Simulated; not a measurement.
## A computed series for LiTaO3: element substitutions

Consider LiTaO3 (space group R3c, No. 161; a = 5.1390 Å, c = 13.7649 Å (hexagonal axes)).

Each row replaces one element on all its sites; cell and atoms are relaxed.

All numbers come from PBEsol, PAW, 420 eV (no SOC), earlier PAW set.

Base values:

| Item | Result |
|---|---|
| Volume per atom | 10.49 Å³ |

The aim is a volume per atom between 11.81 Å³ and 12.97 Å³. Which of these changes reaches it?
A. O → S
B. Li → Be
C. Li → Ho

C, Li → Ho. It gives 12.51 Å³; Li → Be gives 9.99 Å³; O → S gives 18.61 Å³. Changes not listed may reach it too

HoTaO3 and TaBeO3 were run as ferromagnets, and other magnetic orders were not ruled out. Open 4f shells without U are poorly described, and the f state was not checked. No phonon test of stability was made. As relaxed here, HoTaO3, TaBeO3 and LiTaS3 are hypothetical phases, not in the database extracts checked. No Hubbard U is applied, and correlation can decide whether such a compound is a metal. TaBeO3 (to R-3c) changed shape or symmetry markedly on relaxing and may have left the parent's structure type.
